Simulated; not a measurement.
A structure of anatase TiO2 (1 1 0) on 3C silicon carbide (1 1 1) (film strained to the substrate, started from cuts of the bulks and a machine-learned relaxation; slabs C18Si18 and O20Ti10, which can lie off the formulas) off equilibrium:

```
CELL_PARAMETERS angstrom
      5.36438     0.00000    -0.02681
     -2.68219     4.64569     0.02282
     -0.38092     0.70854    30.71274
ATOMIC_POSITIONS crystal
  C  0.85404 0.34795 0.03324
  C  0.78935 0.04164 0.03914
  C  0.06384 0.06714 0.03402
  C  0.94802 0.82004 0.11434
  C  0.60179 0.16372 0.11199
  C  0.28689 0.50412 0.10867
  C  0.95809 0.15177 0.19359
  C  0.62018 0.48000 0.19442
  C  0.29231 0.81319 0.19425
  C  0.96417 0.46811 0.27632
  C  0.63292 0.80265 0.27641
  C  0.29758 0.13352 0.27633
  C  0.96606 0.78924 0.35914
  C  0.63436 0.12022 0.35940
  C  0.29717 0.45224 0.35811
  C  0.95935 0.10175 0.44419
  C  0.63296 0.44117 0.43960
  C  0.29475 0.77482 0.43991
  Si 0.93691 0.48962 0.09119
  Si 0.63280 0.85272 0.09420
  Si 0.25715 0.15318 0.09006
  Si 0.95667 0.81692 0.17493
  Si 0.62045 0.15282 0.17349
  Si 0.29022 0.48602 0.17169
  Si 0.96504 0.13961 0.25532
  Si 0.62936 0.47100 0.25582
  Si 0.29825 0.80382 0.25570
  Si 0.96377 0.45795 0.33795
  Si 0.63361 0.79194 0.33805
  Si 0.30016 0.12236 0.33797
  Si 0.96261 0.77918 0.42069
  Si 0.63242 0.10912 0.42104
  Si 0.28934 0.43688 0.41854
  Si 0.05880 0.19407 0.50395
  Si 0.56556 0.45980 0.49777
  Si 0.28156 0.70986 0.50011
  O  0.93171 0.99714 0.55025
  O  0.06802 0.54075 0.60800
  O  0.62087 0.68005 0.61401
  O  0.56911 0.19260 0.57672
  O  0.53636 0.01023 0.66013
  O  0.51890 0.49683 0.70361
  O  0.09087 0.64760 0.70130
  O  0.11074 0.16518 0.65500
  O  0.02471 0.99090 0.74735
  O  0.02638 0.48642 0.79343
  O  0.59991 0.63798 0.79244
  O  0.60031 0.14335 0.74855
  O  0.54066 0.98328 0.83819
  O  0.54960 0.48755 0.88131
  O  0.12370 0.63723 0.88502
  O  0.11419 0.13450 0.83933
  O  0.09425 0.99162 0.93178
  O  0.93784 0.45888 0.99435
  O  0.60056 0.66231 0.96520
  O  0.65752 0.15714 0.92892
  Ti 0.81416 0.59236 0.57243
  Ti 0.78934 0.09322 0.61041
  Ti 0.31347 0.58224 0.65909
  Ti 0.30557 0.07255 0.70131
  Ti 0.80372 0.56104 0.74868
  Ti 0.81927 0.05989 0.79215
  Ti 0.30637 0.55346 0.83856
  Ti 0.34271 0.05569 0.88234
  Ti 0.79908 0.55566 0.92790
  Ti 0.86298 0.03719 0.97150
```

These are PBE (plane waves to 420 eV, PAW) values and carry that method's errors. Scalar-relativistic, without spin–orbit coupling; the runs are not spin-polarised. Its k-point mesh 5×5×1, Fermi–Dirac width 0.05 eV.

**Question.** What forces act on the atoms (eV/Å, in the order given), and what is the pressure?

**Answer.** 
| atom | Fx | Fy | Fz |
|---|---|---|---|
| C1 | 1.537 | 0.076 | -1.960 |
| C2 | -0.615 | -0.828 | 1.669 |
| C3 | 1.427 | 1.222 | -0.942 |
| C4 | -0.418 | -0.172 | 0.070 |
| C5 | -0.156 | 0.091 | 0.878 |
| C6 | -0.238 | -0.484 | -0.185 |
| C7 | 0.075 | -0.093 | -0.301 |
| C8 | 0.068 | 0.137 | -0.031 |
| C9 | -0.061 | 0.018 | -0.092 |
| C10 | -0.081 | 0.002 | -0.100 |
| C11 | -0.074 | -0.043 | -0.071 |
| C12 | 0.023 | -0.019 | -0.100 |
| C13 | -0.056 | -0.013 | -0.310 |
| C14 | -0.068 | 0.034 | -0.269 |
| C15 | -0.068 | -0.138 | -0.491 |
| C16 | 0.047 | 0.130 | -0.467 |
| C17 | -0.720 | 0.012 | -0.564 |
| C18 | 0.017 | -0.768 | -0.661 |
| Si19 | -0.497 | 0.676 | 0.542 |
| Si20 | -0.427 | -0.299 | -0.790 |
| Si21 | 0.383 | -0.141 | -0.311 |
| Si22 | -0.012 | -0.269 | 0.014 |
| Si23 | -0.404 | -0.019 | 0.074 |
| Si24 | 0.007 | 0.098 | 0.604 |
| Si25 | -0.077 | 0.040 | 0.307 |
| Si26 | -0.120 | -0.012 | 0.071 |
| Si27 | -0.030 | -0.011 | 0.114 |
| Si28 | 0.064 | -0.006 | 0.140 |
| Si29 | -0.008 | -0.022 | 0.137 |
| Si30 | -0.176 | 0.029 | 0.126 |
| Si31 | 0.124 | -0.035 | 0.190 |
| Si32 | -0.183 | -0.088 | 0.436 |
| Si33 | 0.230 | 0.571 | 0.519 |
| Si34 | 0.247 | -0.898 | -0.107 |
| Si35 | 0.319 | -0.387 | 0.528 |
| Si36 | -0.096 | 0.606 | 0.872 |
| O37 | -0.133 | 0.761 | 0.374 |
| O38 | -0.063 | -0.658 | -0.190 |
| O39 | 0.071 | 0.178 | -0.095 |
| O40 | 0.410 | 0.493 | 0.302 |
| O41 | 0.180 | -0.063 | -0.307 |
| O42 | -0.078 | -0.013 | -0.150 |
| O43 | 0.200 | 0.027 | -0.210 |
| O44 | -0.022 | 0.081 | -0.036 |
| O45 | 0.046 | 0.003 | -0.005 |
| O46 | 0.035 | 0.011 | 0.026 |
| O47 | 0.101 | 0.040 | -0.049 |
| O48 | -0.010 | 0.019 | -0.056 |
| O49 | 0.041 | -0.084 | 0.026 |
| O50 | 0.052 | 0.010 | 0.121 |
| O51 | 0.078 | -0.071 | -0.111 |
| O52 | -0.079 | 0.065 | -0.117 |
| O53 | 0.090 | -0.362 | 0.145 |
| O54 | -0.345 | 0.063 | 0.783 |
| O55 | 0.171 | -0.130 | -0.022 |
| O56 | -0.181 | 0.239 | -0.350 |
| Ti57 | 0.028 | 0.012 | -0.261 |
| Ti58 | -0.115 | 0.259 | 0.438 |
| Ti59 | -0.040 | -0.138 | 0.354 |
| Ti60 | -0.071 | 0.020 | 0.259 |
| Ti61 | 0.032 | 0.024 | 0.119 |
| Ti62 | -0.010 | -0.002 | -0.010 |
| Ti63 | 0.004 | -0.025 | -0.027 |
| Ti64 | 0.037 | 0.003 | 0.244 |
| Ti65 | -0.059 | 0.102 | -0.351 |
| Ti66 | -0.355 | 0.142 | -0.384 |

Pressure: 0.88 GPa.
